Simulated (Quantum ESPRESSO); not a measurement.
## Convergence test for PbI2 (P-3m1, 3 atoms in the cell)

```
PbI2
1.0
    4.72662     0.00000     0.00000
   -2.36331     4.09338     0.00000
    0.00000     0.00000     7.43628
Pb I
1 2
Direct
  0.00000   0.00000   0.00000
  0.66667   0.33333   0.74095
  0.33333   0.66667   0.25905
```

Level of theory: PBEsol, PseudoDojo standard norm-conserving (PBESOL) pseudopotentials (plane waves; Quantum ESPRESSO).

The starting cell comes from a database of computed structures (which also holds hypothetical and non-ambient phases and stackings), without a prior relaxation at this level. Its lattice was rescaled by a random factor within 2.5 % of one. Spin-orbit coupling is off.

Held fixed: occupations = smearing; smearing = fermi-dirac; degauss = 0.0036749 Ry; potentials = {Pb: Pb.upf, I: I.upf}; K_POINTS = automatic 8 8 5 0 0 0; conv_thr = 1e-10 Ry; mixing_beta = 0.5.

ΔF is the free energy per atom less that of the last row (122 Ry).

```csv
ecutwfc,ΔF (meV/atom),pressure (GPa),largest force (eV/Å),gap on the mesh (eV),plane waves
28 Ry,3187.3,-49.21,0.504,2.313,2451
35 Ry,527.5,-13.62,0.488,2.312,3440
42 Ry,84.3,-4.16,0.486,2.314,4486
49 Ry,24.8,-2.75,0.484,2.316,5651
56 Ry,8.4,-2.56,0.485,2.316,6928
63 Ry,2.0,-2.43,0.485,2.316,8227
70 Ry,0.65,-2.38,0.485,2.316,9628
80 Ry,0.41,-2.38,0.485,2.316,11758
91 Ry,0.14,-2.38,0.485,2.316,14317
105 Ry,0.07,-2.37,0.485,2.316,17698
122 Ry,0.00,-2.37,0.485,2.316,22142
```

Gap on the mesh within 0.01 eV of the last row: from ecutwfc = 28 Ry on, the coarsest one. The value it settles on is 2.316 eV at this level of theory and with the other settings as held.

Energy within 5 meV/atom of the last row: from ecutwfc = 63 Ry on; the one before it is off by 8.4 meV/atom.

The gap is read on the k-point mesh of the run and can differ from the gap over the whole zone at this level.
